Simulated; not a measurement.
Functionals compared on the (11-20) surface of trigonal W2C (carbon-ordered ε-Fe2N type, indexed in its nine-atom cell) in its 1x1 cell (cut with top plane 3 W, bottom plane 3 W), outermost plane spacing 0.88 Å in the ideal cut, in the program (plane waves, PAW). The structure was relaxed with PBE; the other rows are single points on it, each with its references at the same level. Cutoff 420 eV.

Model: 45-atom slab, C15W30, 12.2 Å thick at the start, 8x4x1 mesh, Fermi-Dirac 0.1 eV, dipole correction, all atoms relaxed; held to the start's symmetry, so lower structures may exist; no spin, no spin-orbit, no U. These notes are the PBE run's.

```csv
functional,surface energy (J/m²),work function of the top face (eV),rough cost of the single point
PBE,3.25,3.93,–
LDA,3.76,4.23,about 10 core-minutes (a rough figure)
PBEsol,[?],[?],about 9 core-minutes (a rough figure)
RPBE,3.02,3.78,very roughly 10 core-minutes
```

Task: Some entries are withheld; supply them.

Result: 
- PBEsol, surface energy (J/m²): 3.62
- PBEsol, work function of the top face (eV): 4.00

The program is a quantum-chemistry and plane-wave code.
